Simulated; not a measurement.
**Surface energy of the Nb(110) slab, the mean of its two faces: levels of theory**

Consider the surface energy of the Nb(110) slab, the mean of its two faces. Reaction: 9 Nb (bcc) → cell A.

A: a slab of Nb (bcc, Im-3m) cut along (110), 9 atoms, rhombic cell of 2.87 Å (7.8 Å²), symmetry Cmmm, 18.5 Å thick under 16 Å of vacuum, in-plane vectors held at the crystal's; planes from bottom to top: Nb × 9; all atoms within 0.5 Å of the crystal's sites, so no reconstruction; spin state with PBE: run without spin.

Method: PAW, neutral cells at 0 K with nuclei at rest, on structures from PBE. The program runs with its default PAW set. Other levels take these structures. The lattices are those relaxed with PBE, so at other levels the solids can be strained, which adds to the spread. PBE was run with D3(BJ), which is taken off in the row PBE, and r2SCAN with D4. LDA, PBEsol and RPBE were run without a dispersion term.

```csv
Method,value (J/m²)
PBE,2.09
PBE+D3(BJ),2.86
LDA,2.40
PBEsol,___
RPBE,1.94
r2SCAN+D4,___
```

Problem. Fill in the missing entries.

Solution. 
- PBEsol, value (J/m²): 2.33
- r2SCAN+D4, value (J/m²): 2.36

The levels span 0.92 J/m², from RPBE (1.94) to PBE+D3(BJ) (2.86).

Rough cost of one single point on cell A, against PBEsol's on the same shared machine and with each level's own mesh and cutoff: r2SCAN about 2 times.
